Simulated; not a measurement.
Take Li₂S (space group Pn-3m, No. 224; a = 5.223 Å; a hypothetical phase, not in the database extracts checked) as the base. Axes: x, y, z lie along the cube axes.

Structures relaxed with r2SCAN (plane waves to 500 eV, PAW, no SOC).

Base:

Simulated powder pattern, Co Kα, λ = 1.79026 Å (kinematic, ideal powder, no thermal factors, no anomalous dispersion; the 10 strongest lines at most, above 2 %, up to 2θ = 90°):

```tsv
2θ (°)	I/Imax (%)	hkl
28.05	100	(110)
34.53	3.4	(111)
40.09	8.3	(200)
49.64	35	(211)
57.99	19	(220)
65.63	14	(310)
79.76	17	(321)
86.55	3.1	(400)
```

The change: biaxial strain −0.85 %, plane normal [001], relaxed out of plane (Cartesian); in-plane vectors clamped, the third vector and the atoms free.

After the change:

Simulated powder pattern, Co Kα, λ = 1.79026 Å (kinematic, ideal powder, no thermal factors, no anomalous dispersion; the 10 strongest lines at most, above 2 %, up to 2θ = 90°):

| 2θ (°) | I/Imax (%) | hkl |
|---|---|---|
| 27.90 | 100 | (101) |
| 28.30 | 48 | (110) |
| 40.45 | 7.9 | (200) |
| 49.11 | 18 | (112) |
| 49.85 | 34 | (211) |
| 57.65 | 19 | (202) |
| 58.53 | 9.0 | (220) |
| 78.87 | 8.5 | (213) |
| 79.83 | 8.3 | (312) |
| 80.40 | 8.2 | (321) |

The indices refer to the base's conventional cell; one index is shown for lines that coincide. The space group is now P4_2/nnm (No. 134).

Stability against distortions was not tested.

The program is a code for electronic structure.
